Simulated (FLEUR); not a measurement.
```yaml
crystal:
  lattice:
    - [3.02850, 0.00000, 0.00000]
    - [0.00000, 3.02850, 0.00000]
    - [0.00000, 0.00000, 3.02850]
  atoms:
    - { symbol: Ga, position: [0.00000, 0.00000, 0.00000] }
    - { symbol: Ir, position: [0.50000, 0.50000, 0.50000] }
```

Level of theory: PBEsol, all-electron FLAPW (FLEUR), scalar-relativistic valence with spin-orbit coupling in second variation (FLEUR).

The set-up and first iterations of a FLEUR log for GaIr (Pm-3m, 2 atoms in the cell):

```
      Welcome to FLEUR        (www.flapw.de)
      MaX-Release 8.1          (www.max-centre.eu)

 ========== k-point set info ==========
 Selected k-point list: default-1
 k-point list type: mesh
 9 x 9 x 9
 Number of k points: 105

 ------------Calculation Setup---------------------------
           1           3           5           7          15          21          35         105
 Number of basis functions:          281
 Iteration:     1   Distance:      12.12136144 me/bohr^3
 Iteration:     2   Distance:      11.15362006 me/bohr^3
 Iteration:     3   Distance:       7.28166938 me/bohr^3
 Iteration:     4   Distance:       3.95698560 me/bohr^3
 Iteration:     5   Distance:       2.59102504 me/bohr^3
```

Problem. The run stops once the distance falls below 0.00001 me/bohr^3, or after 60 iterations at most. How does it end?

Solution. The run ended unconverged after 60 iterations. The density distance stalls near 0.00005 me/bohr^3, several times the tight threshold of 0.00001 me/bohr^3, though the total energy has settled to about 0.01 eV. FLEUR's closing line "Run finished successfully" doesn't mean that the threshold was met. Two printed values below also mislead: the cell has 28 valence electrons, not 56, and the "work function" of this bulk crystal is only the Fermi energy with its sign reversed. The log goes on:

```
   [... 51 lines left out ...]
 Iteration:    57   Distance:       0.00004543 me/bohr^3
 Iteration:    58   Distance:       0.00004537 me/bohr^3
 Iteration:    59   Distance:       0.00004565 me/bohr^3
 Iteration:    60   Distance:       0.00004566 me/bohr^3
 Run finished successfully
 Stop message:
   all done

[file out, last iteration]
             iter=     60
[...]
          total density-effective poten   -3.4380500300E+04
          total charge density-energy d   -4.1843388599E+02
 Updated energy parameters for spin:           1
[...]
 fermi energy and band-weighting factors:
   [... 8 lines left out ...]

[...]
FERMIE:
          first approx. to ef    (T=0)  :   0.537783 htr   (energy of the highest occ. eigenvalue)
          number of occ. states  (T=0)  :       2941
          first approx. to seigv (T=0)  :  -7.006038 htr
          sum of weights of occ. states :  28.000000
          sum of semicore charge        :   0.000000 e
          fermi energy=   0.53801 har   work function= -14.64006 ev
          number of valence electrons=  56.00000
     band-weighting factor for spin=    1
     k-point=    1
     k-point=    2
     k-point=    3
     k-point=    4
     k-point=    5
     k-point=    6
   [... lines left out ...]
     k-point=   16
     k-point=   17
     k-point=   18
     k-point=   19
     k-point=   20
     k-point=   21
     k-point=   22
     k-point=   23
     k-point=   24
     k-point=   25
     k-point=   26
     k-point=   27
     k-point=   28
     k-point=   29
     k-point=   30
     k-point=   31
     k-point=   32
     k-point=   33
     k-point=   34
     k-point=   35
     k-point=   36
     k-point=   37
     k-point=   38
     k-point=   39
     k-point=   40
     k-point=   41
     k-point=   42
```

The starting cell comes from a database of computed structures (which also holds hypothetical and non-ambient phases and stackings), without a prior relaxation at this level. Values depend on the basis (sphere radii, cutoffs, local orbitals), which need not be converged.

The run was DFT, PBEsol, all-electron FLAPW (FLEUR), scalar-relativistic valence with spin-orbit coupling in second variation. Main settings of its input:

Kmax: 4.3 1/bohr
GmaxXC: 12.9 1/bohr
xcFunctional: PBEs
jspins: 1
l_soc: T
mode: gauss
fermiSmearingEnergy: 0.00367493 Htr
mesh (inpgen div1-3): 9 9 9
inpgen gamma flag: false
Gmax: 12.9 1/bohr
numbands: 0
maxIterBroyd: 40
